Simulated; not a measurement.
Base system: Ge in the diamond structure (space group Fd-3m, No. 227; a = 5.7001 Å).

Modification: a hydrostatic pressure of 7.5 GPa.

Levels (PAW): PBE-D3(BJ) (420 eV, without spin-orbit coupling); HSE06 (420 eV, no spin-orbit coupling); PBE+SOC (420 eV, noncollinear with spin-orbit coupling); HSE06+SOC (420 eV, with spin-orbit coupling).

At the geometry relaxed with PBE-D3(BJ), these levels gave the following band gaps, in shuffled order: (a) 1.08 eV, (b) 0.41 eV, (c) 0.31 eV, (d) 0.97 eV.

Match each gap to its level.

(a) HSE06; (b) PBE-D3(BJ); (c) PBE+SOC; (d) HSE06+SOC.

Single-point levels were not relaxed again; they use the geometry named. HSE06 was sampled on its mesh, a few special points and the semilocal edge points, so its gap is an upper bound. Differences between runs with and without spin-orbit coupling are approximate. Relaxations can't break the symmetry they start with, and stability was not tested. The base started in C2/m and relaxed to Fd-3m at this level.
